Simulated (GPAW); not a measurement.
**Variants of one calculation on TiSe (P6_3/mmc, 4 atoms in the cell)**

```
CELL_PARAMETERS angstrom
      3.56821     0.00000     0.00000
     -1.78410     3.09016     0.00000
      0.00000     0.00000     5.98361
ATOMIC_POSITIONS crystal
  Se 0.00000 0.00000 0.00000
  Se 0.00000 0.00000 0.50000
  Ti 0.33333 0.66667 0.25000
  Ti 0.66667 0.33333 0.75000
```

Base run A: LDA (Perdew-Wang 92), LCAO dzp, GPAW PAW datasets LDA (gpaw-data 1.0.1) (GPAW), self-consistent single point.

Its settings: mode = lcao; h = 0.18 Å; basis = dzp; xc = LDA; kpts = 6 6 3; mesh shift (steps) = 0 0 0; occupations.name = fermi-dirac; occupations.width = 0.1 eV; convergence.forces = 0.001 eV/Å; symmetry.symmorphic = false; symmetry.tolerance = 0.0005; maxiter = 120.

Se sits on the Ni sites and Ti on the As sites of the NiAs type, the reverse of the usual arrangement for a transition-metal chalcogenide. The starting cell comes from a database of published, mostly measured structures (it also holds non-ambient and calculated ones), without a prior relaxation at this level. Its lattice was rescaled by a random factor within 2.5 % of one. Spin polarisation is off, so a magnetic state, if there is one, cannot be reached. Values carry the incompleteness of an atom-centred basis. Without a gap this mesh is coarse (it stands for a supercell whose shortest vector is 18 Å).

ΔF is the free energy per atom less that of run A. In run B the new spacing rounds to the same 16 × 16 × 32 grid as in run A, so its zero says nothing about convergence with h. 

| run | change | ΔF (meV/atom) | k-points |
|---|---|---|---|
| A | base | 0.00 | 14 |
| B | h: 0.18 Å → 0.19 Å | 0.00 | 14 |
| C | kpts: 6 6 3 → 5 5 3 | -3.4 | 10 |
| D | mixer.beta: default → 0.05; mixer.weight: default → 200 | 0.00 | 14 |
| E | convergence.forces: 0.001 eV/Å → default; convergence.density: default → 0.001 e/electron; convergence.energy: default → 0.005 eV/electron; convergence.eigenstates: default → 4e-06 | 0.00 | 14 |

Run C against A: The free energy goes down by 3.4 meV/atom.

Run D against A: The free energy stays essentially unchanged (within 1 meV/atom).
